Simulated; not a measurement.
Consider this model of amorphous Si30N44Ti3.

```
Ti3N44Si30
1.0
    9.45867     0.31190     0.00559
    0.31190     9.70935     0.26285
    0.00559     0.26285     9.50768
Si N Ti
30 44 3
Cartesian
  4.78786   2.62123   8.30371
  7.91567   6.28194   3.60330
  4.84432   4.98678   6.65985
  2.41778   2.59583   2.79244
  6.36558   1.37786   3.98074
  7.21841   3.63099   1.93083
  8.98944   9.01980   3.88760
  6.28596   8.05577   3.77189
  0.08644   1.31732   1.77551
  9.59496   4.83192   6.51551
  4.33852   2.51318   5.36602
  0.72261   1.85748   8.15080
  4.38548   4.04931   3.14543
  2.52284   4.48260   7.93672
  2.51848   0.74918   0.05666
  3.41379   8.02701   8.80924
  0.71384   6.74149   8.49842
  3.29520   0.42307   6.85891
  0.70026   7.62123   1.91174
  6.24075   8.91723   8.46437
  8.45167  10.05562   6.64807
  3.84591   9.90922   4.18291
  2.71632   5.47450   0.99751
  9.34283   3.91113   4.15640
  7.43287   7.03511   6.69559
  7.40806   1.70272   9.10080
  7.01605   3.04332   6.33397
  3.35495   7.14381   3.39011
  2.51870   5.44566   4.90804
  1.77525   8.34192   5.95539
  6.49817   7.45324   9.29964
  9.59201   9.25903   5.56090
  1.14277   3.44334   7.48123
  9.42741   7.44327   0.42532
  7.98206   2.18766   1.16516
  4.03234   1.61960   0.12891
  9.03591   6.34050   7.28004
  4.59076   8.86341   7.81656
  0.94299   4.72311   4.92586
  2.23449   6.79315   2.07853
  3.94253   6.58866   9.61145
  6.85709   4.76911   0.72730
  3.44383   8.87245   0.71514
  7.27145   9.54670   3.67452
  1.93223   7.77303   7.69466
  6.59193  10.11844   9.69229
  5.53661   3.74249   5.67366
  7.31294   1.58242   5.43341
  4.57839   8.44740   3.49397
  1.07131   1.58899   0.40536
  4.05728   1.93486   6.90583
  2.88870   9.66924   5.62091
  3.16395   3.97408   1.83424
  8.39771   3.89753   5.76120
  9.19833   7.40054   3.27033
  6.05573   6.04796   7.18848
  3.06042   1.02341   2.48187
  7.17103   7.04489   4.97945
  1.66593   5.40482   9.15531
  5.91152   2.96328   2.91236
  8.67706   1.31278   7.85977
  4.26784   4.25063   8.30950
  2.30877   7.20341   4.77991
  6.66327   6.92363   2.55682
  2.01156   0.76929   7.92507
  4.84382   1.05136   4.60147
  4.02741   5.61593   3.85778
  0.68317   2.41065   3.10089
  6.52118   2.77845   8.04510
  0.48103   9.33674   2.53251
  8.22106   4.64370   3.06436
  3.25558   3.19336   4.23148
  7.39734   8.76643   7.18041
  3.13655   5.18982   6.45906
  4.92194   9.84138   1.41222
  5.55983   5.75417   9.08808
  7.66268   6.56720   0.97982
```

Methods: PBE, scalar-relativistic without spin-orbit coupling; r2SCAN, scalar-relativistic without spin-orbit coupling; HSE06, scalar-relativistic without spin-orbit coupling. Neutral PBE cell, which sets geometry, pressure and energy: sampling: a 2×2×2 Γ-centred mesh; Fermi-Dirac width 0.02 eV; no spin polarisation. Exact exchange is cut at the faces of this 9 Å cell, which leaves hybrid gaps a finite-size error.

Preparation: random packing, a CHGNet melt and quench, and a DFT relaxation. N atoms were pushed apart during the dynamics, to hinder bonds among them. The hot cell started wider than the set density and was brought back towards it in steps. It is the lowest in DFT energy of 2 quenches. It is a model cell: composition and starting density were chosen by hand, and all elements were melted together. No dispersion term was used. The simulated quench is rapid and tends to freeze in more defects than a deposited or slowly cooled glass has. Values belong to this one cell and scatter from quench to quench. The volume was held where the preparation left it and the shape relaxed.

Task: Give the pressure and the spacing of the highest filled and lowest empty levels.

Result: 
* **Pressure on a 2×2×2 Γ-centred mesh**: 0.32 GPa
* **Largest force and stress component on that mesh (the relaxation ran on the zone centre alone)**: 0.09 eV/Å and 0.3 GPa
* **Level gap on a 2×2×2 Γ-centred mesh (PBE)**: 1.73 eV
* **Level gap at the zone centre (PBE)**: 1.73 eV
* **Level gap at the zone centre (r2SCAN)**: 2.00 eV
* **Level gap at the zone centre (HSE06)**: 3.04 eV
* **Distance between the nearest levels spread over more than a fifth of the atoms or a third of the atoms of their main element (six at least) (PBE, zone centre)**: 2.47 eV

Task: At PBE and the zone centre, how localised are the states just below and above the Fermi level (participation number: the atoms over which a state spreads)?

Result: The highest filled state is spread over 18.1 atoms' worth, largest on N55, with weights by element (charge in smoothed Voronoi cells) N 0.90, Si 0.08, Ti 0.02. The lowest empty state is spread over 2.1 atoms' worth, largest on Ti75, with weights by element (charge in smoothed Voronoi cells) Ti 0.70, N 0.22, Si 0.08.

At PBE the levels at the empty edge of the gap are localised (band-tail or defect states), and the nearest spread-out levels lie 2.5 eV apart at the zone centre.

Bonds are counted up to Si-Si 2.60 Å, Si-N 2.08 Å, Si-Ti 2.78 Å, N-N 1.70 Å, N-Ti 2.54 Å, Ti-Ti 3.12 Å. Two cations that share two anions don't count as bonded, nor two that share one unless they lie closer than Si-Si 2.38 Å, Si-Ti 2.71 Å, Ti-Ti 3.04 Å.

Added carriers, by PBE, scalar-relativistic without spin-orbit coupling run with an electronic-structure code on the zone centre alone. Charged cells keep the cell fixed and stand in a uniform background, with no image correction, at a width of 0.01 eV; where the count is odd the moment is locked at 1 μB, unless the neutral cell bore moments. Each starts from the undistorted neutral geometry alone. PBE's self-interaction favours spread-out carriers, so it can miss traps that a hybrid finds.

Task: What happens at PBE when the cell takes an extra electron and the atoms relax?

Result: Relaxation lowers the charged cell by 0.36 eV. The largest moves are Ti75 0.18 Å, N43 0.17 Å, N46 0.13 Å, N57 0.12 Å. The level that holds the added charge spreads over 2.1 atoms' worth, most on Ti75 (weight 0.68): a localised (trapped) carrier, which neighbours of that atom can share. No bond crosses its cut-off with a change of over 0.15 Å (metal-metal contacts aside). Made neutral again at that geometry, the cell lies +0.44 eV from the neutral start.

Task: What happens at PBE when the cell takes a hole and the atoms relax?

Result: Relaxation lowers the charged cell by 0.07 eV. The largest moves are N64 0.09 Å, Ti77 0.04 Å, N42 0.04 Å, N40 0.03 Å. The level that was emptied spreads over 15.8 atoms' worth, most on N55 (weight 0.15): a carrier spread over the cell. No bond crosses its cut-off with a change of over 0.15 Å (metal-metal contacts aside). Made neutral again at that geometry, the cell lies +0.11 eV from the neutral start.
